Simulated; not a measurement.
```xyz
20
Lattice="4.1434 4.1446 0.0000 -4.1107 4.1121 -0.0001 0.0001 -0.0001 8.2429" Properties=species:S:1:pos:R:3 pbc="T T T"
Sr     0.0929     0.1588     0.0157
Sr    -0.0971    -0.1362     4.1228
Sr     0.1617     4.2348     0.0158
Sr    -0.1333     4.0446     4.1227
Hf     2.0696     2.0837     2.0694
Zr     2.0696     2.0836     6.1908
Hf    -2.0575     2.0674     2.0693
Zr    -2.0575     2.0673     6.1907
O      2.2963     1.7105     0.0158
O      1.8430     2.4569     4.1230
O     -2.4322     2.2922     0.0158
O     -1.6825     1.8426     4.1229
O     -2.3128     4.1312     2.3839
O     -2.3536     4.1310     5.8737
O      2.3417     4.1484     1.7547
O      2.3823     4.1483     6.5078
O      0.0067     2.3393     1.7528
O      0.0067     2.3798     6.5096
O      0.0221     5.9402     2.3858
O      0.0220     5.8996     5.8719
```

These are PBE (plane waves to 420 eV, PAW) values and carry that method's errors. No spin–orbit coupling; PBE gaps are too small against experiment. Its k-point mesh 4×4×3, Fermi–Dirac width 0.01 eV.

Problem. Give the composition and order of this alloy cell, and its volume, bond lengths and gap.

Solution. A 20-atom cell of Sr(Zr,Hf)O3 started in the perovskite structure, site fractions Zr 0.500, Hf 0.500, short-range order +0.33 among the nearest mixed sites of the first mixed sublattice (0 is random, a negative value favours unlike neighbours), space group P2_1/c at the end, an ordered arrangement that its symmetry holds.
```
Item                                                                                                                                                                                                                                 Result
---------------------------------------------------------  --------------------------------------------------------------------------------------------------------------------------------------------------------------------------------
volume per atom                                                                                                                                                                                                                    14.04 Å³
O–Sr bonds (within 1.22 times the sum of covalent radii)                                                                                                                                       2.727 Å on average, from 2.535 to 2.923 (32)
Sr–Zr bonds (within 1.22 times the sum of covalent radii)                                                                                                                                      3.580 Å on average, from 3.448 to 3.728 (16)
Hf–Sr bonds (within 1.22 times the sum of covalent radii)                                                                                                                                      3.572 Å on average, from 3.439 to 3.720 (16)
Hf–O bonds (within 1.22 times the sum of covalent radii)                                                                                                                                       2.103 Å on average, from 2.099 to 2.106 (12)
check of the structure type                                not passed: over a tenth of the atoms count other neighbours than the ideal type within 1.2 times their shortest bond (scaled by covalent radii), so no mixing enthalpy is given
PBE gap over the mesh and listed points off it                                                                                                                                                                                      3.87 eV
```
